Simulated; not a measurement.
The reference is GaP in the zinc blende structure (space group F-43m, No. 216; a = 5.506 Å). Axes: x, y, z lie along the cube axes.

The values are results of PBE, no spin-orbit coupling, not measurements.

For the base:

The valley order is Γ 1.58 eV; L along ⟨111⟩ 1.58 eV; a point along ⟨100⟩, about 1.0 Å⁻¹ from Γ 1.64 eV and the valence-band top at Γ is 0.00, 0.00, 0.00 eV.

The change: uniaxial strain ε_zz = −0.50 %, all other strain components held at zero; the atoms relax in the strained cell.

Problem. What does the calculation give for the valley order after the change?

Solution. The valley order (the lowest conduction-band minima on the path, energy above the VBM, named in the base's zone) becomes L along [1-11] 1.58 eV; a point along [001], about 1.0 Å⁻¹ from Γ 1.59 eV; Γ 1.60 eV; a point along [100], about 1.0 Å⁻¹ from Γ 1.63 eV (base: Γ 1.58 eV; L along ⟨111⟩ 1.58 eV; a point along ⟨100⟩, about 1.0 Å⁻¹ from Γ 1.64 eV).

Problem. Predict the new valence-band top at Γ.

Solution. The valence-band top at Γ (three highest levels, from the VBM) goes from 0.00, 0.00, 0.00 eV to 0.00, -0.03, -0.03 eV.

Whether these cells are dynamically stable was not tested.
